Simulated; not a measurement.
Consider Bi in the A7 type structure (space group R-3m, No. 166; a = 4.5332 Å, c = 11.6537 Å (hexagonal axes)).

Calculations: PBE-D3(BJ), scalar-relativistic without spin-orbit coupling.

One change was made to it. Results:

```json
[
 {"quantity": "shortest interatomic distance", "base": "3.091 Å", "after": "2.448 Å"},
 {"quantity": "density", "base": "10.04 g/cm³", "after": "8.24 g/cm³"}
]
```

**Question.** What was done to the base?
A) Bi → Si
B) Bi → Fe
C) Bi → Ni
D) Bi → Sb

**Answer.** B, Bi → Fe. For comparison, the density in the other runs: Bi → Ni gives 9.27 g/cm³; Bi → Si gives 2.98 g/cm³; Bi → Sb gives 6.79 g/cm³.

The magnetic state is the one reached from the starting moments; the real material's order can differ, and small cells can't hold many antiferromagnetic ones. Relaxations started from symmetric cells, and stability against distortions was not tested. As relaxed here, Fe and Si are hypothetical phases, not in the database extracts checked. Fe and Ni both ended ferromagnetic, with site moments of 2.16 and 0.65 μB. Fe, Ni (to Fm-3m) and Si (to Pm-3m) left the A7 type on relaxing: each ended with one atom per primitive cell, Fe still in R-3m.
